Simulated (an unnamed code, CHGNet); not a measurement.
**ScCl₃ (R-3, No. 148): properties by level of theory**

```json
[
 {"level (code)": "CHGNet 0.3.0 (CHGNet)", "lattice parameter a (Å)": "6.451", "lattice parameter c (Å)": "28.660 (layers came apart)"},
 {"level (code)": "CHGNet-r²SCAN (CHGNet)", "lattice parameter a (Å)": "6.358", "lattice parameter c (Å)": "___"},
 {"level (code)": "PBEsol (unnamed code)", "lattice parameter a (Å)": "6.361", "lattice parameter c (Å)": "18.892"},
 {"level (code)": "PBE-D3(BJ) (unnamed code)", "lattice parameter a (Å)": "___", "lattice parameter c (Å)": "17.717"},
 {"level (code)": "r²SCAN (unnamed code)", "lattice parameter a (Å)": "6.412", "lattice parameter c (Å)": "18.301"},
 {"level (code)": "r²SCAN-D4 (unnamed code)", "lattice parameter a (Å)": "___", "lattice parameter c (Å)": "17.800"}
]
```

Question: Complete the blanks.

Answer: 
- CHGNet-r²SCAN (CHGNet), lattice parameter c (Å): 18.233
- PBE-D3(BJ) (unnamed code), lattice parameter a (Å): 6.350
- r²SCAN-D4 (unnamed code), lattice parameter a (Å): 6.371

Caveats: under CHGNet 0.3.0 the layers drifted apart until they no longer interacted, so its c only marks where the relaxation stopped and is no equilibrium spacing. The unnamed code's density-functional and Hartree–Fock values are scalar-relativistic unless marked +SOC, with PAW data made under PBE.

The computed numbers hold no vibrational or temperature effects.
